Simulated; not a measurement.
## GaCuSe2: uniaxial strain ε_xx = +0.75 %

The reference is GaCuSe2 in the chalcopyrite structure (space group I-42d, No. 122; a = 5.6718 Å, c = 11.2626 Å). Axes: x, y, z lie along a, b, c of the conventional cell.

Now apply this change: the cell is stretched by 0.75 % along x with no lateral relaxation; the atoms relax in the strained cell.

Computed with PBE (PAW, no SOC). k-mesh 8×8×8 (Γ-centred); smearing 0.05 eV (Fermi–Dirac).

```json
[
 {"quantity": "volume per atom", "base": "22.64 Å³", "changed": "22.81 Å³", "shift": "+0.17 Å³"},
 {"quantity": "space group", "base": "I-42d (No. 122)", "changed": "I2_12_12_1 (No. 24)", "shift": "–"},
 {"quantity": "shortest interatomic distance", "base": "2.430 Å", "changed": "2.436 Å", "shift": "+0.006 Å"},
 {"quantity": "energy relative to the base (free energy F)", "base": "0 meV/atom", "changed": "+0.3 meV/atom", "shift": "+0.3 meV/atom"},
 {"quantity": "pressure (mean of the normal stresses, compression positive)", "base": "0.0 GPa", "changed": "-0.4 GPa", "shift": "-0.4 GPa"},
 {"quantity": "band gap", "base": "zero", "changed": "zero", "shift": "–"},
 {"quantity": "stress (xx, yy, zz, yz, xz, xy; compression positive) (rough)", "base": "–", "changed": "(-0.6, -0.4, -0.4, 0.0, 0.0, 0.0) GPa", "shift": "–"}
]
```

Cost of the whole job for the changed cell (relaxation, final SCF and bands): about 5 core-minutes (a rough figure).

Without a gap, meshes like the base's 8×8×8 leave anisotropic stresses uncertain by several tenths of a GPa, and small strain energies with them. Whether these cells are dynamically stable was not tested. The final runs are not spin-polarised. Gaps under 0.05 eV, about the width of the smearing, are given as zero. A zero or small gap of GaCuSe2 can be the functional's error rather than a property of the material.
